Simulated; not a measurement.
The parent structure is GaS in the beta-GaS type structure (space group P6_3/mmc, No. 194; a = 3.5793 Å, c = 15.5652 Å; layered, stacked along the Cartesian z axis). Axes: x lies along a and z along c of the hexagonal cell.

The values are results of r2SCAN+rVV10, scalar-relativistic without spin-orbit coupling, not measurements.

Before the change:

| Quantity | Value |
|---|---|
| Valence-band top at Γ | 0.00, -1.39, -1.50 eV |

Now apply this change: tensor shear ε_xz = −1.42 % (engineering shear γ = -0.0284); the atoms relax in the strained cell.

Task: Estimate the effect on the stress.

Result: The stress (xx, yy, zz, yz, xz, xy; compression positive) amounts to (-0.02, 0.02, 0.06, 0.00, 0.26, 0.00) GPa.

Task: How does this affect the valence-band top at Γ?

Result: The valence-band top at Γ (three highest levels, from the VBM) becomes 0.00, -1.40, -1.50 eV (base: 0.00, -1.39, -1.50 eV).

Task: What happens to the largest internal atomic displacement?

Result: The largest internal atomic displacement is 0.060 Å.

The levels and masses belong to the bands next to the band gap. Stability against distortions was not tested.
